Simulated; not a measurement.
CaO under load (space group I4/mmm), r2SCAN, rigid bands run with an electronic-structure code. Condition of this run: uniaxial stress along [001] of -11 GPa (compression positive) (the target of the relaxation). Band gap 4.10 eV, N_c = 2.75e19 cm⁻³ and N_v = 1.18e20 cm⁻³ at 300 K, conductivity masses along z (a = (0.00, 2.34, 2.62) Å; b = (2.34, 0.00, 2.62) Å; c = (2.34, 2.34, 0.00) Å) of 0.504 mₑ (electrons) and 5.35 mₑ (holes). Take k_BT = 0.02585 eV.

A film of it is 8 nm thick, with its normal along the direction named. Estimate the confinement energies in an infinite well.

ħ²π²/(2m t²) = 0.376 eV·nm²/(m/mₑ × t²) gives 11.7 meV for electrons and 1.10 meV for holes, so the gap would widen to about 4.11 eV. Finite barriers and nonparabolic bands lower this, and with several valleys or bands the heaviest mass along the normal sets the lowest level, not this average.

What thermal injection velocity √(2k_BT/πm) limits a ballistic channel along the direction named?

7.58e6 cm/s for electrons and 2.33e6 cm/s for holes, a ratio of √(m_h/m_e) = 3.26, for dilute carriers.

Find the intrinsic carrier density and the intrinsic Fermi level.

n_i = √(N_c N_v) exp(−E_g/2k_BT) = 5.70e19 × exp(−79.30) = 2.1e-15 cm⁻³. The level lies (k_BT/2) ln(N_v/N_c) = 19 meV from mid-gap (positive towards the conduction band). Each 0.1 eV added to the gap lowers n_i by a factor of 6.9.

Rigid bands with the computed gap; masses take one relaxation time for all states. Spin-orbit coupling is left out; where it splits the top of the valence band, N_v and the p-type Seebeck coefficient come out somewhat high without it. Geometry: cell and atoms relaxed with PBEsol.
